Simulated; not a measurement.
A self-consistent single point of ScF3 (R3, 4 atoms in the cell) with the unnamed code.

Method of the run: LDA (PW92), default PAW files made with PBE (plane waves; the unnamed code).

```yaml
crystal:
  lattice:
    - [2.86541, 1.65434, 2.33814]
    - [-2.86541, 1.65434, 2.33814]
    - [0.00000, -3.30869, 2.33814]
  atoms:
    - { symbol: Sc, position: [0.00713, 0.00713, 0.00713] }
    - { symbol: F, position: [0.50000, 0.00193, 0.99807] }
    - { symbol: F, position: [0.99807, 0.50000, 0.00193] }
    - { symbol: F, position: [0.00193, 0.99807, 0.50000] }
```

Reference input (self-consistent single point, DFT, LDA (PW92), plane waves, default PAW files made with PBE): basis.ecutwfc = 420 eV; kpoints.mp_grid.grid = 6 6 6; hamiltonian.xc = lda; hamiltonian.pseudopotentials = {kind: paw} (the program's default PAW files); scf.occupations.method = fixed. This run's input differs from it in these lines:

Unnamed-code input:
```diff
@@ -12,3 +12,3 @@
 basis:
-  ecutwfc: 420.0
+  ecutwfc: 170.0
 kpoints:
```

Output, abridged:

```
SCF iter   1: F=—  HF=-4418.546559 eV  |F-HF|=—  |Δ(HF+E_count)|=         —  Δρ=3.59e-1  dr2=3.69e1  ethr=1.77e-3  ⟨swp⟩=3.0  Hψ=3272  notcnv=0  defer=48
all-band conjugate gradients solve this SCF's bands
preconditioner: auto → Resta (q_TF=auto, 2.415 Å⁻¹)
SCF iter   2: F=—  HF=-4404.496716 eV  |F-HF|=—  |Δ(HF+E_count)|=    1.40e1  Δρ=9.38e-2  dr2=1.92e0  ethr=1.77e-3  ⟨swp⟩=3.0  Hψ=2331  notcnv=0  defer=49
   [... lines left out ...]
SCF iter   5: F=—  HF=-4403.483392 eV  |F-HF|=—  |Δ(HF+E_count)|=   1.53e-2  Δρ=1.84e-3  dr2=6.76e-4  ethr=1.15e-4  ⟨swp⟩=2.2  Hψ=1454  notcnv=0  defer=62
SCF iter   6: F=—  HF=-4403.483170 eV  |F-HF|=—  |Δ(HF+E_count)|=   2.22e-4  Δρ=2.14e-4  dr2=2.08e-5  ethr=2.11e-6  ⟨swp⟩=1.5  Hψ=903  notcnv=0  defer=60
SCF iter   7: F=—  HF=-4403.483158 eV  |F-HF|=—  |Δ(HF+E_count)|=   1.18e-5  Δρ=1.34e-5  dr2=1.52e-7  ethr=6.51e-8  ⟨swp⟩=2.1  Hψ=1177  notcnv=0  defer=20
SCF iter   8: F=-4403.483158 eV  HF=-4403.483158 eV  |F-HF|=1.12e-10  |Δ(HF+E_count)|=   2.49e-8  Δρ=2.52e-6  dr2=3.24e-9  ethr=3.13e-10  ⟨swp⟩=6.5  Hψ=3364  notcnv=0
SCF 1 converged in 8 iterations: F = -4403.483158 eV  dr2 = 3.24e-9
Free energy (F): -4403.483158 eV
Internal energy: -4403.483158 eV  (E = F + TS)
E sigma→0 (E₀):  -4403.483158 eV
Fermi energy:    0.686915 eV
--- Forces (eV/Å), atoms counted from 1 ---
  atom   1  Sc     0.00000000     0.00000007    -1.01566473
  atom   2  F      0.46383603     0.28923127     0.33938968
  atom   3  F     -0.48239966     0.25707811     0.33938967
  atom   4  F      0.01856363    -0.54630945     0.33938962
--- Stress (GPa, compression-positive) ---
       14.877655      -0.000000      -0.000000
        0.000000      14.877655       0.000000
       -0.000000       0.000000      14.344463
  P = ⅓ Tr σ = 14.6999 GPa (146.999 kbar)
  The stress holds the Pulay correction. Without it, at fixed plane waves, as pw.x and ABINIT print it: P = -487.1391 GPa
```

The run converged in 8 iterations. Against the reference run the free energy goes up by 18.6 eV/atom, the pressure goes from -5.38 to 14.70 GPa, the largest force goes from 0.354 to 1.016 eV/Å and the gap on the mesh goes from 6.089 to 5.102 eV.

The starting cell comes from a database of computed structures (which also holds hypothetical and non-ambient phases and stackings), without a prior relaxation at this level. Its lattice was rescaled by up to half a per cent. One atom was moved a little off its site on purpose. The largest force, just over 1 eV/Å, is mostly an artefact of the low cutoff: in the same geometry the reference run gives 0.354 eV/Å. The unnamed code's pressure includes its estimate of the finite-basis (Pulay) stress. Without the estimate this run gives -487.14 GPa. The cutoff lies below the one recommended for these files.
